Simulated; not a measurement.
Start from SnO in the litharge type structure (space group P4/nmm, No. 129; a = 3.837 Å, c = 4.759 Å; layered, stacked along the Cartesian z axis).

The values are results of PBE-D3(BJ) (PAW; 420 eV plane waves; spin-orbit coupling left out), not measurements.

Base values:

The band gap is zero.

It is then changed as follows: the layers are restacked (one layer a cell, next layer shifted by [1/2, 0], start Cmcm; a/√3 is a third of the long diagonal of a hexagonal layer's cell, and shifts in brackets are in units of the in-plane vectors) and relaxed.

Starting cell:

```
CELL_PARAMETERS angstrom
     -3.83710     0.00000     0.00000
      0.00000    -3.83710     0.00000
      1.91855     0.00000     4.75861
ATOMIC_POSITIONS crystal
  Sn 0.00000 0.50000 0.00000
  O  0.62172 0.50000 0.24344
  O  0.12172 0.00000 0.24344
  Sn 0.74344 0.00000 0.48688
```

Task: How does this affect the gap between layers?

Result: The gap between layers comes out as 3.37 Å.

Task: How does this affect the band gap?

Result: The band gap becomes 1.04 eV (base: zero).

Whether these cells are dynamically stable was not tested. All final runs are without spin polarisation. A zero or small gap of SnO can be the functional's error rather than a property of the material.
